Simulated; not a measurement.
Start from Ir in the fcc (Cu type) structure (space group Fm-3m, No. 225; a = 3.844 Å). Axes: x, y, z lie along the cube axes.

Method: r2SCAN, PAW, cutoff 500 eV, no SOC.

Strains are applied to the cell and any free atomic positions relax; under biaxial strain the out-of-plane vector relaxes too.

One change was made to it. Results:

The pressure (mean of the normal stresses, compression positive) goes from zero to 5.5 GPa; the energy grows by 8.0 meV/atom; the shortest interatomic distance drops by 0.030 Å (2.718 Å → 2.688 Å).

### Question
Which change produced these results?
A. uniaxial strain ε_xx = −5.87 %
B. biaxial strain +3.81 %, plane normal [001], relaxed out of plane
C. biaxial strain −0.71 %, plane normal [001], relaxed out of plane
D. biaxial strain −4.34 %, plane normal [111], relaxed out of plane
E. biaxial strain −1.12 %, plane normal [001], relaxed out of plane

### Answer
E, biaxial strain −1.12 %, plane normal [001], relaxed out of plane. For comparison, the energy relative to the base in the other runs: biaxial strain −4.34 %, plane normal [111], relaxed out of plane gives +165 meV/atom; uniaxial strain ε_xx = −5.87 % gives +110 meV/atom; biaxial strain −0.71 %, plane normal [001], relaxed out of plane gives +3.2 meV/atom; biaxial strain +3.81 %, plane normal [001], relaxed out of plane gives +79 meV/atom.

Without a gap, meshes like the base's 21×21×21 leave anisotropic stresses uncertain by several tenths of a GPa, and small strain energies with them. Stability against distortions was not tested. The final runs are not spin-polarised.
